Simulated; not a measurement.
Consider TiC in the rock salt structure (space group Fm-3m, No. 225; a = 4.3331 Å; relaxed with 0.1 eV smearing). Axes: x, y, z lie along the cube axes.

The values are results of DFT with PBE, PAW potentials and a 420 eV plane-wave cutoff, no SOC, not measurements.

Strains are applied to the cell and any free atomic positions relax; under biaxial strain the out-of-plane vector relaxes too.

One change was made to it. Results:

| quantity | base | after |
|---|---|---|
| energy relative to the base (free energy F) | 0 meV/atom | +16 meV/atom |
| pressure (mean of the normal stresses, compression positive) | 0.0 GPa | 8.6 GPa |
| shortest interatomic distance | 4.094 bohr | 4.012 bohr |

Task: Which of these changes matches the shifts?
A) biaxial strain +1.50 %, plane normal [001], relaxed out of plane
B) biaxial strain −2.00 %, plane normal [001], relaxed out of plane
C) biaxial strain −2.50 %, plane normal [001], relaxed out of plane

Result: B, biaxial strain −2.00 %, plane normal [001], relaxed out of plane. For comparison, the energy relative to the base in the other runs: biaxial strain −2.50 %, plane normal [001], relaxed out of plane gives +25 meV/atom; biaxial strain +1.50 %, plane normal [001], relaxed out of plane gives +7.8 meV/atom.

No phonon test of stability was made. All final runs are without spin polarisation.
